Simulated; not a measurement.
(Hf,La)(O,F)O: HfLaFO3

A 24-atom cell of (Hf,La)(O,F)O started in the baddeleyite structure, site fractions Hf 0.500, La 0.500, O 0.500, F 0.500, short-range order 0.00 among the nearest mixed sites of the first mixed sublattice (0 is random, a negative value favours unlike neighbours), space group P1 at the end.

Methods: PBE (plane waves to 420 eV, PAW); PBE with spin-orbit coupling (plane waves to 420 eV, PAW); HSE06 (plane waves to 420 eV, PAW). Geometries and values that name no level are of the first. Values not marked SOC have no spin–orbit coupling; PBE gaps are too small against experiment. Its k-point mesh 4×4×4, Fermi–Dirac width 0.01 eV. HSE06 ran on meshes of its own (3×3×3); its edges and gaps are taken over the mesh and over extra points off it, mostly where PBE has its edges.

* **volume per atom**: 14.47 Å³
* **La–O bonds (within 1.22 times the sum of covalent radii)**: 2.502 Å on average, from 2.346 to 2.682 (25)
* **Hf–O bonds (within 1.22 times the sum of covalent radii)**: 2.138 Å on average, from 1.964 to 2.346 (20)
* **F–Hf bonds (within 1.22 times the sum of covalent radii)**: 2.197 Å on average, from 2.041 to 2.367 (6)
* **F–La bonds (within 1.22 times the sum of covalent radii)**: 2.385 Å on average, from 2.350 to 2.438 (4)
* **PBE gap over the mesh and listed points off it**: 3.95 eV
* **HSE06 gap (3×3×3 mesh)**: 5.45 eV
* **PBE+SOC gap over the mesh and listed points off it**: 3.93 eV

```yaml
crystal:
  lattice:
    - [4.76546, -0.01484, 5.69429]
    - [-5.75037, 5.63842, -0.02722]
    - [-5.49947, -5.39184, -0.19605]
  atoms:
    - { symbol: Hf, position: [0.75157, 0.96149, 0.46685] }
    - { symbol: La, position: [0.70943, 0.45797, 0.98877] }
    - { symbol: La, position: [0.28974, 0.54358, 0.03044] }
    - { symbol: Hf, position: [0.28960, 0.05980, 0.50687] }
    - { symbol: La, position: [0.78713, 0.01658, 0.03014] }
    - { symbol: Hf, position: [0.80370, 0.57278, 0.55875] }
    - { symbol: La, position: [0.22690, 0.49118, 0.49269] }
    - { symbol: Hf, position: [0.24781, 0.99323, 0.96011] }
    - { symbol: O, position: [0.01307, 0.12966, 0.41208] }
    - { symbol: O, position: [0.01113, 0.67830, 0.87355] }
    - { symbol: O, position: [0.01789, 0.37347, 0.13338] }
    - { symbol: O, position: [0.02867, 0.87923, 0.60336] }
    - { symbol: O, position: [0.56101, 0.66788, 0.40896] }
    - { symbol: O, position: [0.48746, 0.10050, 0.84464] }
    - { symbol: O, position: [0.51478, 0.92515, 0.16442] }
    - { symbol: O, position: [0.50948, 0.36223, 0.58466] }
    - { symbol: F, position: [0.33369, 0.81789, 0.52454] }
    - { symbol: O, position: [0.33977, 0.27277, 0.99692] }
    - { symbol: O, position: [0.53978, 0.66195, 0.89318] }
    - { symbol: F, position: [0.63020, 0.12010, 0.52847] }
    - { symbol: F, position: [0.01391, 0.41875, 0.67194] }
    - { symbol: O, position: [0.15991, 0.99084, 0.20078] }
    - { symbol: F, position: [0.88002, 0.98457, 0.78226] }
    - { symbol: O, position: [0.85334, 0.52009, 0.34224] }
```
